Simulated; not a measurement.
Consider TiTe2 in the CdI2 type structure (space group P-3m1, No. 164; a = 3.619 Å, c = 6.225 Å; layered, stacked along the Cartesian z axis; relaxed with 0.1 eV smearing). Axes: x lies along a and z along c of the hexagonal cell.

Computed with PBEsol-D3(BJ), PAW, 420 eV (scalar-relativistic without spin-orbit coupling).

The change: the cell is scaled by 1.0122 in all directions, atoms relaxed at fixed cell.

Task: Predict the stress tensor and what it implies for the stiffness.

Result: Stress of the strained cell less that of the base (GPa, compression positive):
```
   -1.8     0.0     0.0
    0.0    -1.8     0.0
    0.0     0.0    -1.7
```

Then B = −ΔP/(ΔV/V₀) with ΔV/V₀ = 0.0370 gives secant stiffness values (nonlinear terms included at this strain): B (at held cell shape, above the free-shape value) ≈ 48 GPa.

As a check, the harmonic strain energy −½ V₀ Δσ:ε is 4.8 meV/atom; the computed energy rise is 5.1 meV/atom.

No phonon test of stability was made. All final runs are without spin polarisation.
